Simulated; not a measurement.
Bi2Te3, response to strain

The parent structure is Bi2Te3 in the Bi2Te3 type structure (space group R-3m, No. 166; a = 4.3871 Å, c = 30.2858 Å (hexagonal axes)). Axes: x lies along a and z along c of the hexagonal cell.

Strains are applied to the cell and any free atomic positions relax; under biaxial strain the out-of-plane vector relaxes too.

Levels (PAW): PBE-D3(BJ) (420 eV, no spin-orbit coupling); r2SCAN+rVV10 (500 eV, no spin-orbit coupling).

The base cell above is that of PBE-D3(BJ); each level relaxes its own structures.

```tsv
case	band gap, PBE-D3(BJ)	band gap, r2SCAN+rVV10
biaxial strain −1.69 %, plane normal [001], relaxed out of plane	0.37 eV	0.84 eV
biaxial strain +0.66 %, plane normal [001], relaxed out of plane	0.23 eV	___
isotropic strain +3.56 %	0.35 eV	0.72 eV
tensor shear ε_xy = −0.85 %	0.24 eV	0.65 eV
tensor shear ε_xz = +3.67 %	0.16 eV	___
```

Task: What belongs in the blanks?

Result: 
- biaxial strain +0.66 %, plane normal [001], relaxed out of plane, band gap, r2SCAN+rVV10: 0.61 eV
- tensor shear ε_xz = +3.67 %, band gap, r2SCAN+rVV10: 0.61 eV

PBE-D3(BJ) lies below r2SCAN+rVV10 in every row, by roughly 0.4 eV to 0.5 eV. Near ties aside, they put the cases in the same order.

Spin-orbit coupling, left out of these runs, inverts the band edges of Bi2Te3 at Γ, so the gaps and their trend with strain hold for the scalar-relativistic model and not for the real material. No phonon test of stability was made.
